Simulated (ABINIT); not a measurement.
## Input and output of a self-consistent single point for AlFe (P1, 2 atoms in the cell) (ABINIT)

Level of theory: PBE, norm-conserving pseudopotentials (PseudoDojo nc-sr-05 PBE standard) (plane waves; ABINIT).

This input was run:

```
# AlFe, PseudoDojo nc-sr-05 PBE standard
pp_dirpath "./"
pseudos "Al.upf, Fe.upf"
acell 2.8455100000 2.8455100000 2.8455100000 Angstrom
rprim
         1.0000000000    0.0000000000    0.0000000000
         0.0000000000    1.0000000000    0.0000000000
         0.0000000000    0.0000000000    1.0000000000
natom 2
ntypat 2
znucl 13 26
typat 1 2
xred
         0.0028710000    0.9980480000    0.0025620000
         0.4971290000    0.5019520000    0.4974380000
ecut 90 Ry
nsppol 2
spinat
      0 0 0
      0 0 4
occopt 7
tsmear 0.00499791
nband 17
kptopt 1
ngkpt 7 7 7
nshiftk 1
shiftk 0 0 0
nstep 100
toldfe 1.0e-09
prtwf 0
prtden 0
prtvol 1
```

The program printed (abridged):

```
 Symmetries : space group P1 (#  1); Bravais aP (primitive triclinic)

 -outvars: echo values of preprocessed input variables --------
            acell      5.3772346084E+00  5.3772346084E+00  5.3772346084E+00 Bohr
             ecut      4.50000000E+01 Hartree
              ixc     -101130
         kptrlatt        7    0    0      0    7    0      0    0    7
          kptrlen      3.76406423E+01
            natom           2
            nband          17
            ngfft          36      36      36
             nkpt         172
           nspden           2
           nsppol           2
            nstep         100
             nsym           1
           ntypat           2
           occopt           7
          spgroup           1
           spinat      0.0000000000E+00  0.0000000000E+00  0.0000000000E+00
                       0.0000000000E+00  0.0000000000E+00  4.0000000000E+00
           toldfe      1.00000000E-09 Hartree
           tsmear      4.99791000E-03 Hartree
            typat      1  2
             xred      2.8710000000E-03  9.9804800000E-01  2.5620000000E-03
                       4.9712900000E-01  5.0195200000E-01  4.9743800000E-01
            znucl       13.00000   26.00000

== DATASET  1 ==================================================================

 Real(R)+Recip(G) space primitive vectors, cartesian coordinates (Bohr,Bohr^-1):
 R(1)=  5.3772346  0.0000000  0.0000000  G(1)=  0.1859692  0.0000000  0.0000000
 R(2)=  0.0000000  5.3772346  0.0000000  G(2)=  0.0000000  0.1859692  0.0000000
 R(3)=  0.0000000  0.0000000  5.3772346  G(3)=  0.0000000  0.0000000  0.1859692
 Unit cell volume ucvol=  1.5548087E+02 bohr^3
 Angles (23,13,12)=  9.00000000E+01  9.00000000E+01  9.00000000E+01 degrees

 getcut: wavevector=  0.0000  0.0000  0.0000  ngfft=  36  36  36
         ecut(hartree)=     45.000   => boxcut(ratio)=   2.21703

12 -101130 2 -1 1876                          pspcod,pspxc,lmax,lloc,mmax
     nproj     2     2     2

12 -101130 2 -1 1426                          pspcod,pspxc,lmax,lloc,mmax
     nproj     2     2     2

   3.62596444E+02                                ecore*ucvol(ha*bohr**3)

 newkpt: prtvol=0 or 1, do not print more k-points.
 newkpt: prtvol=0 or 1, do not print more k-points.
_setup2: Arith. and geom. avg. npw (full set) are    2241.076    2241.053

--- !BeginCycle
solver: {iscf: 7, nstep: 100, nline: 4, wfoptalg: 0, }
tolerances: {toldfe: 1.00E-09, }
...

     iter   Etot(hartree)     deltaE(h) residm    vres2    magn
 ETOT  1  -127.44778871281    -1.27E+02 7.97E-01 3.07E+01 2.062
 ETOT  2  -127.63417157208    -1.86E-01 8.34E-02 3.34E+02 1.679
 ETOT  3  -127.66438167963    -3.02E-02 2.48E-02 5.84E+01 1.675
 ETOT  4  -127.67322343444    -8.84E-03 7.19E-03 1.68E+00 1.202
 ETOT  5  -127.67472411439    -1.50E-03 5.67E-03 1.76E+00 1.037
 ETOT  6  -127.67543747024    -7.13E-04 5.58E-03 7.33E-01 0.976
   [... 5 lines left out ...]
 ETOT 12  -127.67658714297    -1.04E-07 7.90E-04 3.25E-05 0.728
 ETOT 13  -127.67658715643    -1.35E-08 7.52E-04 1.52E-06 0.729
 ETOT 14  -127.67658715880    -2.37E-09 6.10E-04 1.68E-06 0.729
 ETOT 15  -127.67658715959    -7.91E-10 8.82E-04 4.83E-08 0.730
 ETOT 16  -127.67658715961    -2.87E-11 5.58E-04 1.02E-08 0.730

 At SCF step   16, etot is converged :
  for the second time, diff in etot=  2.873E-11 < toldfe=  1.000E-09

 Cartesian components of stress tensor (hartree/bohr^3)
  sigma(1 1)= -1.97204837E-04  sigma(3 2)=  9.43121373E-07
  sigma(2 2)= -1.97785485E-04  sigma(3 1)= -1.39124384E-06
  sigma(3 3)= -1.97404932E-04  sigma(2 1)=  1.06909960E-06

 Integrated electronic and magnetization densities in atomic spheres:
 Radius=ratsph(iatom), smearing ratsm=  0.0000. Diff(up-dn)=approximate z local magnetic moment.
 Atom    Radius    up_density   dn_density  Total(up+dn)  Diff(up-dn)
    1   2.00000     0.506800     0.534874      1.041673    -0.028074
    2   2.00000     7.500402     6.731717     14.232119     0.768684
  Sum:              8.007201     7.266591     15.273792     0.740611
 Total magnetization (from the atomic spheres):             0.740611
 Total magnetization (exact up - dn):                       0.729558

 ----iterations are completed or convergence reached----

 reduced coordinates (array xred) for    2 atoms
       0.002871000000      0.998048000000      0.002562000000
       0.497129000000      0.501952000000      0.497438000000
 cartesian forces (eV/Angstrom) at end:
    1     -0.14590152058066     0.09924831430520    -0.13021710480179
    2      0.14590152058066    -0.09924831430520     0.13021710480179
 frms,max,avg= 1.2661487E-01 1.4590152E-01   6.268E-08  4.925E-08 -4.668E-07 e/A
 length scales=  5.377234608387  5.377234608387  5.377234608387 bohr
              =  2.845510000000  2.845510000000  2.845510000000 angstroms
 Fermi (or HOMO) energy (hartree) =   0.41509   Average Vxc (hartree)=  -0.45654
 Magnetization (Bohr magneton)=  7.29557720E-01
 Total spin up =  9.86477886E+00   Total spin down =  9.13522114E+00
 Eigenvalues (hartree) for nkpt= 172  k points, SPIN UP:
 kpt#   1, nband= 17, wtk=  0.00292, kpt=  0.0000  0.0000  0.0000 (reduced coord)
  -2.77423   -1.52765   -1.52764   -1.52762    0.02312    0.31442    0.31442    0.39811
   0.39811    0.39811    0.65179    0.65181    0.65189    0.76080    0.76081    1.00797
   1.22574
      occupation numbers for kpt#   1
   1.00000    1.00000    1.00000    1.00000    1.00000    1.00000    1.00000    1.00000
   1.00000    1.00000    0.00000    0.00000    0.00000    0.00000    0.00000    0.00000
   0.00000
 prteigrs : prtvol=0 or 1, do not print more k-points.

 Eigenvalues (hartree) for nkpt= 172  k points, SPIN DOWN:
 kpt#   1, nband= 17, wtk=  0.00292, kpt=  0.0000  0.0000  0.0000 (reduced coord)
  -2.74449   -1.49650   -1.49650   -1.49650    0.02249    0.33075    0.33076    0.43209
   0.43215    0.43215    0.65203    0.65204    0.65212    0.76418    0.76419    1.01097
   1.22706
      occupation numbers for kpt#   1
   1.00000    1.00000    1.00000    1.00000    1.00000    1.00000    1.00000    0.00000
   0.00000    0.00000    0.00000    0.00000    0.00000    0.00000    0.00000    0.00000
   0.00000
 prteigrs : prtvol=0 or 1, do not print more k-points.

--- !EnergyTerms
comment             : Components of total free energy in Hartree
kinetic             :  5.85257732997341E+01
hartree             :  4.19149297400843E+01
xc                  : -1.89406232871031E+01
Ewald energy        : -7.70707223202850E+01
psp_core            :  2.33209686379145E+00
local_psp           : -1.27969510523191E+02
non_local_psp       : -6.46773519103908E+00
internal            : -1.27675791418008E+02
'-kT*entropy'       : -7.95741606845720E-04
total_energy        : -1.27676587159615E+02
total_energy_eV     : -3.47425662313503E+03
band_energy         : -1.11126563361881E+01
...

-Cartesian components of stress tensor (GPa)         [Pressure=  5.8096E+00 GPa]
- sigma(1 1)= -5.80196563E+00  sigma(3 2)=  2.77475841E-02
- sigma(2 2)= -5.81904888E+00  sigma(3 1)= -4.09318001E-02
- sigma(3 3)= -5.80785263E+00  sigma(2 1)=  3.14539909E-02

 Calculation completed.
```

The run converged in 16 iterations.

The starting cell comes from a database of computed structures (which also holds hypothetical and non-ambient phases and stackings), without a prior relaxation at this level. Its atoms were displaced at random from the sites of space group no. 221. The moments shrank to a small part of their start, a low-spin state that need not be the lowest. With a pressure of about 6 GPa the cell is away from its equilibrium volume at this level.

Cost on one core of a shared machine: roughly 7 min.
